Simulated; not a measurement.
Band offsets of LiBr less MgSe at a (001) junction, both in the rock salt type on the lattice of MgSe, plain interfaces, from a 5/9 superlattice relaxed at PBE. Every level ran on that geometry; hybrids on coarser meshes.

Methods: PBE (plane waves to 420 eV, PAW); HSE06 (plane waves to 420 eV, PAW); HSE06 with spin-orbit coupling (plane waves to 420 eV, PAW). Geometries and values that name no level are of the first. Values not marked SOC have no spin–orbit coupling; PBE gaps are too small against experiment. Its k-point mesh 6×6×1, Fermi–Dirac width 0.01 eV. HSE06 ran on meshes of its own (5×5×4, 4×4×1, 4×4×3); its edges and gaps are taken over the mesh and over extra points off it, mostly where PBE has its edges.

```tsv
level	valence offset (eV)	conduction offset (eV)	alignment
PBE	-1.67	+1.47	type I
HSE06 edges, PBE line-up	[?]	[?]	[?]
HSE06	[?]	[?]	–
HSE06+SOC	[?]	[?]	[?]
```

### Question
Complete the blanks.

### Answer

- HSE06 edges, PBE line-up, valence offset (eV): -1.94
- HSE06 edges, PBE line-up, conduction offset (eV): +1.58
- HSE06 edges, PBE line-up, alignment: type I
- HSE06, valence offset (eV): -1.92
- HSE06, conduction offset (eV): +1.59
- HSE06+SOC, valence offset (eV): -1.89
- HSE06+SOC, conduction offset (eV): +1.59
- HSE06+SOC, alignment: type I

Against the last row, PBE's valence offset differs by +0.22 eV and its conduction offset by -0.12 eV (PBE less that row).
